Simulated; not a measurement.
Rock-salt ScAs was calculated with PBE-D3(BJ) (PAW).

Numerical settings: plane-wave cutoff 520 eV, scalar-relativistic PAW data made under PBE.

Computed at the level's own relaxed cell.

Q: Predict the equilibrium lattice constant a.

A: 
- equilibrium lattice constant a: 5.408 Å
